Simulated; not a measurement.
# Response to strain in NaF

Start from NaF in the rock salt structure (space group Fm-3m, No. 225; a = 4.7012 Å).

Strains are applied to the cell and any free atomic positions relax.

Method: plane-wave PAW DFT at the PBE level (unnamed code 420 eV), no spin-orbit coupling.

Notes on the quantities. energy relative to the base: free energy F.

```tsv
isotropic strain (%)	energy relative to the base (meV/atom)
-3	16.4
-2	7.0
-1.5	3.9
-1	1.7
0	0.0
0.5	0.4
2	?
2.5	9.3
3	13.2
```

Problem. Fit ΔE = Aε² + Bε³ (ε in %) to the rows shown and predict the withheld row.

Solution. Least squares on the printed values gives A = 1.64 and B = -0.059 meV/atom (largest residual 0.0 meV/atom); this predicts 6.1 meV/atom, and the run gives 6.1 meV/atom, in agreement.

Whether these cells are dynamically stable was not tested.
